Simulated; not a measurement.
**KNbO3, response to strain**

Start from KNbO₃ (space group P4mm, No. 99; a = 3.9753 Å, c = 4.1075 Å).

Strains are applied to the cell and any free atomic positions relax.

The values are results of r2SCAN (plane waves to 500 eV, PAW, no spin-orbit coupling), not measurements.

```csv
isotropic strain (%),band gap (eV)
-2.81,2.18
-1.72,?
0,2.00
2.59,1.84
```

Fit E_g = E₀ + Dε (ε in %) to the rows shown and predict the withheld row.

Least squares on the printed values gives E₀ = 2.00 eV, D = -63.0 meV per % of strain (largest residual 0.00 eV); this predicts 2.11 eV, and the run gives 2.11 eV, in agreement.

Stability against distortions was not tested. This is not the structure that KNbO3 has at room temperature and ambient pressure.

The program is an electronic-structure code.
